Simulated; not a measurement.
Start from Mg₂Sn (space group Fm-3m, No. 225).

```
CELL_PARAMETERS angstrom
      0.00000     3.40806     3.40806
      3.40806     0.00000     3.40806
      3.40806     3.40806     0.00000
ATOMIC_POSITIONS crystal
  Sn 0.00000 0.00000 0.00000
  Mg 0.25000 0.25000 0.25000
  Mg 0.75000 0.75000 0.75000
```

Cartesian axes are those of the cell as printed.

Calculations: DFT with PBE, PAW potentials and a 420 eV plane-wave cutoff, without spin-orbit coupling.

Base values:

```
Quantity           Result
---------------  --------
Volume per atom  26.39 Å³
```

It is then changed as follows: uniaxial stress, 0.5 GPa tension along x, with the cell and atoms free to relax against it.

Problem. What happens to the energy relative to the base?

Solution. The energy goes up by 0.4 meV/atom.

Problem. What happens to the volume per atom?

Solution. The volume per atom rises by 0.11 Å³, from 26.39 Å³ to 26.50 Å³.

Load acts through the strain it causes; cell and atoms are relaxed under it. Stability under load was not tested beyond the relaxation.
